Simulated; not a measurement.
A structure of fcc Al (0 0 1) on germanium (0 0 1) (film strained to the substrate, faces as cut) off equilibrium:

```yaml
crystal:
  lattice:
    - [4.07294, 0.00000, -0.03882]
    - [0.00000, 4.07294, -0.01270]
    - [-1.31255, -1.11468, 29.67237]
  atoms:
    - { symbol: Ge, position: [0.90674, 0.01988, 0.08056] }
    - { symbol: Ge, position: [0.38509, 0.00696, 0.03009] }
    - { symbol: Ge, position: [0.50476, 0.54652, 0.17663] }
    - { symbol: Ge, position: [0.97883, 0.53381, 0.12799] }
    - { symbol: Ge, position: [0.07250, 0.06383, 0.27350] }
    - { symbol: Ge, position: [0.55253, 0.05972, 0.22486] }
    - { symbol: Ge, position: [0.59586, 0.57227, 0.37061] }
    - { symbol: Ge, position: [0.07981, 0.57626, 0.32202] }
    - { symbol: Ge, position: [0.11350, 0.12765, 0.46718] }
    - { symbol: Ge, position: [0.59799, 0.08710, 0.41894] }
    - { symbol: Ge, position: [0.64054, 0.80370, 0.56494] }
    - { symbol: Ge, position: [0.12479, 0.65118, 0.51596] }
    - { symbol: Al, position: [0.17436, 0.41426, 0.69303] }
    - { symbol: Al, position: [0.67988, 0.90234, 0.69681] }
    - { symbol: Al, position: [0.65453, 0.35233, 0.62162] }
    - { symbol: Al, position: [0.15872, 0.88662, 0.62991] }
    - { symbol: Al, position: [0.22752, 0.45366, 0.83200] }
    - { symbol: Al, position: [0.73701, 0.94663, 0.82856] }
    - { symbol: Al, position: [0.70020, 0.42314, 0.76191] }
    - { symbol: Al, position: [0.20682, 0.93341, 0.76306] }
    - { symbol: Al, position: [0.31679, 0.49146, 0.97607] }
    - { symbol: Al, position: [0.82439, 0.98804, 0.96182] }
    - { symbol: Al, position: [0.76529, 0.47033, 0.89913] }
    - { symbol: Al, position: [0.28508, 0.97244, 0.89707] }
```

All values below come from PBE (plane waves to 420 eV, PAW). Scalar-relativistic, without spin–orbit coupling; the runs are not spin-polarised. Its k-point mesh 8×8×1, Fermi–Dirac width 0.05 eV.

Problem. What forces act on the atoms (eV/Å, in the order given), and what is the pressure?

Solution. 
```tsv
atom	Fx	Fy	Fz
Ge1	0.186	0.027	0.091
Ge2	0.066	-0.032	-0.206
Ge3	-0.056	-0.002	0.025
Ge4	0.035	-0.028	0.169
Ge5	-0.070	0.007	0.001
Ge6	-0.158	-0.044	0.049
Ge7	-0.018	0.066	-0.062
Ge8	-0.058	0.016	0.000
Ge9	0.045	0.068	-0.093
Ge10	0.000	0.197	-0.041
Ge11	0.005	0.055	0.101
Ge12	-0.004	0.007	-0.025
Al13	0.042	-0.029	-0.040
Al14	0.012	0.060	-0.226
Al15	-0.015	-0.220	0.301
Al16	-0.017	-0.111	-0.044
Al17	0.113	-0.002	-0.160
Al18	-0.034	-0.003	0.262
Al19	0.041	0.099	0.090
Al20	-0.023	-0.140	-0.119
Al21	0.042	0.017	-0.499
Al22	-0.116	-0.024	0.119
Al23	0.094	0.042	0.170
Al24	-0.110	-0.026	0.137
```

Pressure: -0.13 GPa.
